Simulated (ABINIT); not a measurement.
**A self-consistent single point of Na (Im-3m, 1 atom in the cell) with ABINIT**

Method of the run: PBE, norm-conserving pseudopotentials (PseudoDojo nc-sr-05 PBE standard) (plane waves; ABINIT 10.0.3).

Input as run:

```
# Na, PseudoDojo nc-sr-05 PBE standard
pp_dirpath "./"
pseudos "Na.upf"
acell 7.0065650690 7.0065650690 7.0065650690
rprim
        -0.5773502692    0.5773502692    0.5773502692
         0.5773502692   -0.5773502692    0.5773502692
         0.5773502692    0.5773502692   -0.5773502692
natom 1
ntypat 1
znucl 11
typat 1
xred    0.0000000000    0.0000000000    0.0000000000
ecut 44
ixc 11
occopt 3
tsmear 0.1 eV
nband 10
kptopt 1
ngkpt 7 7 7
nshiftk 1
shiftk 0 0 0
nstep 50
tolvrs 1.0e-10
prtwf 0
prtden 0
enunit 1
```

The program printed (abridged):

```
 Symmetries : space group Im -3 m (#229); Bravais cI (body-center cubic)

 -outvars: echo values of preprocessed input variables --------
            acell      7.0065650690E+00  7.0065650690E+00  7.0065650690E+00 Bohr
             ecut      4.40000000E+01 Hartree
           enunit           1
              ixc          11
         kptrlatt        7    0    0      0    7    0      0    0    7
          kptrlen      4.90459555E+01
            natom           1
            nband          10
            ngfft          45      45      45
             nkpt          20
            nstep          50
             nsym          48
           ntypat           1
           occopt           3
            rprim     -5.7735026920E-01  5.7735026920E-01  5.7735026920E-01
                       5.7735026920E-01 -5.7735026920E-01  5.7735026920E-01
                       5.7735026920E-01  5.7735026920E-01 -5.7735026920E-01
          spgroup         229
           tolvrs      1.00000000E-10
           tsmear      3.67493254E-03 Hartree
            typat      1
            znucl       11.00000

== DATASET  1 ==================================================================

 Exchange-correlation functional for the present dataset will be:
  GGA: Perdew-Burke-Ernzerhof functional - ixc=11
 Citation for XC functional:
  J.P.Perdew, K.Burke, M.Ernzerhof, PRL 77, 3865 (1996)

 Real(R)+Recip(G) space primitive vectors, cartesian coordinates (Bohr,Bohr^-1):
 R(1)= -4.0452422  4.0452422  4.0452422  G(1)=  0.0000000  0.1236020  0.1236020
 R(2)=  4.0452422 -4.0452422  4.0452422  G(2)=  0.1236020  0.0000000  0.1236020
 R(3)=  4.0452422  4.0452422 -4.0452422  G(3)=  0.1236020  0.1236020  0.0000000
 Unit cell volume ucvol=  2.6478513E+02 bohr^3
 Angles (23,13,12)=  1.09471221E+02  1.09471221E+02  1.09471221E+02 degrees

 getcut: wavevector=  0.0000  0.0000  0.0000  ngfft=  45  45  45
         ecut(hartree)=     44.000   => boxcut(ratio)=   2.10417

12 -101130 1 -1 1992                          pspcod,pspxc,lmax,lloc,mmax
     nproj     2     2

   8.42439147E+01                                ecore*ucvol(ha*bohr**3)

_setup2: Arith. and geom. avg. npw (full set) are    3691.175    3691.156

--- !BeginCycle
solver: {iscf: 7, nstep: 50, nline: 4, wfoptalg: 0, }
tolerances: {tolvrs: 1.00E-10, }
...

     iter   Etot(hartree)      deltaE(h)  residm     vres2
 ETOT  1  -45.699398552943    -4.570E+01 9.159E-02 1.857E+00
 ETOT  2  -45.714107953967    -1.471E-02 3.914E-05 1.438E+00
 ETOT  3  -45.714371045001    -2.631E-04 1.655E-05 2.900E-02
 ETOT  4  -45.714372528994    -1.484E-06 3.099E-07 1.574E-03
 ETOT  5  -45.714372688266    -1.593E-07 1.231E-07 3.008E-05
 ETOT  6  -45.714372688764    -4.975E-10 2.172E-09 1.150E-06
 ETOT  7  -45.714372688843    -7.889E-11 9.748E-10 5.971E-09
 ETOT  8  -45.714372688844    -1.648E-12 1.742E-11 1.322E-10
 ETOT  9  -45.714372688844     4.832E-13 8.176E-12 2.752E-13

 At SCF step    9       vres2   =  2.75E-13 < tolvrs=  1.00E-10 =>converged.

 Cartesian components of stress tensor (hartree/bohr^3)
  sigma(1 1)=  1.33923697E-05  sigma(3 2)=  0.00000000E+00
  sigma(2 2)=  1.33923697E-05  sigma(3 1)=  0.00000000E+00
  sigma(3 3)=  1.33923697E-05  sigma(2 1)=  0.00000000E+00

 ----iterations are completed or convergence reached----

 reduced coordinates (array xred) for    1 atoms
       0.000000000000      0.000000000000      0.000000000000
 cartesian forces (eV/Angstrom) at end:
    1     -0.00000000000000    -0.00000000000000    -0.00000000000000
 frms,max,avg= 0.0000000E+00 0.0000000E+00   0.000E+00  0.000E+00  0.000E+00 e/A
 length scales=  7.006565069000  7.006565069000  7.006565069000 bohr
              =  3.707714545018  3.707714545018  3.707714545018 angstroms
 Fermi (or HOMO) energy (eV) =   0.47346   Average Vxc (eV)=  -6.31635
 Eigenvalues (   eV  ) for nkpt=  20  k points:
 kpt#   1, nband= 10, wtk=  0.00292, kpt=  0.0000  0.0000  0.0000 (reduced coord)
 -52.56150  -24.47615  -24.47615  -24.47615   -2.67248   11.89751   11.89751   11.89751
  12.85063   12.85063
 prteigrs : prtvol=0 or 1, do not print more k-points.

--- !EnergyTerms
comment             : Components of total free energy in Hartree
kinetic             :  2.77922215566475E+01
hartree             :  2.05636434507750E+01
xc                  : -6.85478453602898E+00
Ewald energy        : -1.82175684879146E+01
psp_core            :  3.18159541342920E-01
local_psp           : -5.45134818119028E+01
non_local_psp       : -1.48019316302340E+01
internal            : -4.57137419173150E+01
'-kT*entropy'       : -6.30771528814170E-04
total_energy        : -4.57143726888438E+01
total_energy_eV     : -1.24395134315523E+03
band_energy         : -9.29029344072828E+00
...

-Cartesian components of stress tensor (GPa)         [Pressure= -3.9402E-01 GPa]
- sigma(1 1)=  3.94017055E-01  sigma(3 2)=  0.00000000E+00
- sigma(2 2)=  3.94017055E-01  sigma(3 1)=  0.00000000E+00
- sigma(3 3)=  3.94017055E-01  sigma(2 1)=  0.00000000E+00

 Calculation completed.
```

The run converged in 9 iterations.

The starting cell has typed, rounded lattice constants, without a prior relaxation at this level. Its lattice was rescaled by up to half a per cent.
